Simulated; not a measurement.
# Step by step: formation energy of AlP (zinc blende, F-43m) from the elements

This concerns the formation energy of AlP (zinc blende, F-43m) from the elements. Reaction: P (black phosphorus) + Al (fcc) → AlP (zinc blende). The sign is products less reactants. The value is per atom of the solid.

AlP (zinc blende, F-43m), 2 atoms in the cell. Conventional cell: a = b = c = 5.4522 Å, α = β = γ = 90.00°.

Method: PAW, neutral cells at 0 K with nuclei at rest, on structures from PBE+D3(BJ). The program runs with its default PAW set. Other levels take these structures. The lattices are those relaxed with PBE+D3(BJ), so at other levels the solids can be strained. A dispersion term (D3(BJ), or D4 for r2SCAN) was computed beside these levels and is taken off wherever the name lacks it.

Total energies of the cells in eV, at zero smearing width. They compare only within one column; the weights balance every element.

| cell | atoms | weight | PBE |
|---|---|---|---|
| AlP (zinc blende) | 2 | +4 | -1294.43396 |
| P (black phosphorus) | 4 | −1 | -3022.56607 |
| Al (fcc) | 1 | −4 | -537.49609 |

PBE: 4 × (-1294.43396) − (-3022.56607) − 4 × (-537.49609) = -5.185 eV; dividing by 8 atoms gives -0.65 eV/atom.

What follows from the PBE value: A formula unit of AlP has 2 atoms, so it forms with -0.6482 × 2 = -1.296 eV, or -125.0 kJ/mol at 96.485 kJ/mol per eV.
